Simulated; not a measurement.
Start of a relaxation of Ga(P,Sb) alloy cell Ga16P13Sb3 (zinc blende start), prepared with a machine-learned potential:

```yaml
crystal:
  lattice:
    - [-5.60626, 5.61221, 5.60154]
    - [5.60626, -5.61221, 5.60154]
    - [5.60651, 5.61247, -5.60154]
  atoms:
    - { symbol: Ga, position: [0.01527, 0.24378, 0.74233] }
    - { symbol: Ga, position: [0.00790, 0.50519, 0.50630] }
    - { symbol: Ga, position: [0.01748, 0.74731, 0.24660] }
    - { symbol: Ga, position: [0.25625, 0.99577, 0.75018] }
    - { symbol: Ga, position: [0.00048, 0.00121, 0.00385] }
    - { symbol: Ga, position: [0.24889, 0.25160, 0.49370] }
    - { symbol: Ga, position: [0.22811, 0.47539, 0.22629] }
    - { symbol: Ga, position: [0.49910, 0.75182, 0.77371] }
    - { symbol: Ga, position: [0.24736, 0.74663, 0.99615] }
    - { symbol: Ga, position: [0.47746, 0.00205, 0.47556] }
    - { symbol: Ga, position: [0.49560, 0.25607, 0.24983] }
    - { symbol: Ga, position: [0.75071, 0.52088, 0.75340] }
    - { symbol: Ga, position: [0.48103, 0.47738, 0.98163] }
    - { symbol: Ga, position: [0.77648, 0.75190, 0.52444] }
    - { symbol: Ga, position: [0.75145, 0.02294, 0.25767] }
    - { symbol: Ga, position: [0.74575, 0.24941, 0.01837] }
    - { symbol: P, position: [0.24520, 0.49634, 0.99283] }
    - { symbol: P, position: [0.24742, 0.75011, 0.75357] }
    - { symbol: P, position: [0.24344, 0.00455, 0.49937] }
    - { symbol: P, position: [0.49237, 0.24237, 0.00000] }
    - { symbol: P, position: [0.24654, 0.24385, 0.24643] }
    - { symbol: P, position: [0.49236, 0.49527, 0.74586] }
    - { symbol: Sb, position: [0.49614, 0.74614, 0.50000] }
    - { symbol: P, position: [0.75351, 0.00237, 0.00716] }
    - { symbol: P, position: [0.49107, 0.00537, 0.23658] }
    - { symbol: Sb, position: [0.75338, 0.25353, 0.75314] }
    - { symbol: P, position: [0.75517, 0.49407, 0.50063] }
    - { symbol: P, position: [0.00679, 0.75679, 0.00000] }
    - { symbol: Sb, position: [0.75039, 0.75024, 0.24686] }
    - { symbol: P, position: [0.01880, 0.00449, 0.76342] }
    - { symbol: P, position: [0.00867, 0.25867, 0.50000] }
    - { symbol: P, position: [0.99940, 0.49650, 0.25414] }
```

Computed with PBE (plane waves to 420 eV, PAW). No spin–orbit coupling. Its k-point mesh 3×3×3, Fermi–Dirac width 0.01 eV.

Held fixed: nothing of the cell; free forces relaxed under 0.03 eV/Å.

Problem. What does it relax into, and how much energy is released?

Solution. The energy falls by 0.119 eV, and the end has space group C2, which the start had and the run cannot lower.

```yaml
crystal:
  lattice:
    - [-5.63220, 5.63965, 5.63425]
    - [5.63220, -5.63965, 5.63425]
    - [5.62961, 5.63707, -5.63425]
  atoms:
    - { symbol: Ga, position: [0.01396, 0.24576, 0.74433] }
    - { symbol: Ga, position: [0.00503, 0.50295, 0.50456] }
    - { symbol: Ga, position: [0.01558, 0.74793, 0.24652] }
    - { symbol: Ga, position: [0.25404, 0.99707, 0.75099] }
    - { symbol: Ga, position: [0.00262, 0.00176, 0.00453] }
    - { symbol: Ga, position: [0.24838, 0.25047, 0.49544] }
    - { symbol: Ga, position: [0.23137, 0.47717, 0.22937] }
    - { symbol: Ga, position: [0.49780, 0.75200, 0.77063] }
    - { symbol: Ga, position: [0.24723, 0.74809, 0.99547] }
    - { symbol: Ga, position: [0.48227, 0.00211, 0.48008] }
    - { symbol: Ga, position: [0.49608, 0.25306, 0.24901] }
    - { symbol: Ga, position: [0.75141, 0.51907, 0.75348] }
    - { symbol: Ga, position: [0.48318, 0.48042, 0.98332] }
    - { symbol: Ga, position: [0.77203, 0.75219, 0.51992] }
    - { symbol: Ga, position: [0.75144, 0.01963, 0.25567] }
    - { symbol: Ga, position: [0.74710, 0.24986, 0.01668] }
    - { symbol: P, position: [0.24590, 0.49548, 0.99294] }
    - { symbol: P, position: [0.24776, 0.74976, 0.75241] }
    - { symbol: P, position: [0.24622, 0.00199, 0.49857] }
    - { symbol: P, position: [0.49484, 0.24484, 0.00000] }
    - { symbol: P, position: [0.24735, 0.24534, 0.24759] }
    - { symbol: P, position: [0.49470, 0.49814, 0.74771] }
    - { symbol: Sb, position: [0.49597, 0.74597, 0.50000] }
    - { symbol: P, position: [0.75253, 0.00295, 0.00706] }
    - { symbol: P, position: [0.49373, 0.00343, 0.24042] }
    - { symbol: Sb, position: [0.75226, 0.25378, 0.75241] }
    - { symbol: P, position: [0.75341, 0.49764, 0.50143] }
    - { symbol: P, position: [0.00518, 0.75518, 0.00000] }
    - { symbol: Sb, position: [0.75137, 0.74985, 0.24759] }
    - { symbol: P, position: [0.01301, 0.00331, 0.75958] }
    - { symbol: P, position: [0.00582, 0.25582, 0.50000] }
    - { symbol: P, position: [0.00043, 0.49699, 0.25229] }
```
